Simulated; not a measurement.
Fe on the Cu site (Fe_Cu) (fcc Cu host)

These are PBE, PAW (plane waves to 420 eV) values and carry that method's errors. Set-up: 32-site cell; 6×6×6 shifted k-points; start: the Cu site; no Hubbard U; energies good to tenths of an eV; the relaxation kept the symmetry of the starting site.

Neighbours after relaxation, in Å: of the Fe atom: Cu 2.57, Cu 2.57, Cu 2.57, Cu 2.57, Cu 2.57, Cu 2.57, Cu 2.57, Cu 2.57 (the shell may go on).

Formation energies E_f are those of the neutral cell. Chemical conditions: host crystal and elements as references (Δμ(Cu) = 0.00 eV, Δμ(Fe) = 0.00 eV; Fe taken from its element, since no compound that bounds it was computed at this level; only phases computed here count, gases as isolated molecules at 0 K). Reference phases: Cu: fcc Cu, Fe: bcc Fe, ferromagnetic.

```json
[
 {"charge": "0", "moment (μB)": "2.70", "largest move off a lattice site (Å)": "0.00", "E_f, host crystal and elements as references (eV)": "0.75"}
]
```

The host is a metal, so the moment need not be a whole number, and there are no charge-state levels in a gap to give.

All states together cost about 11 core-minutes (a rough figure).
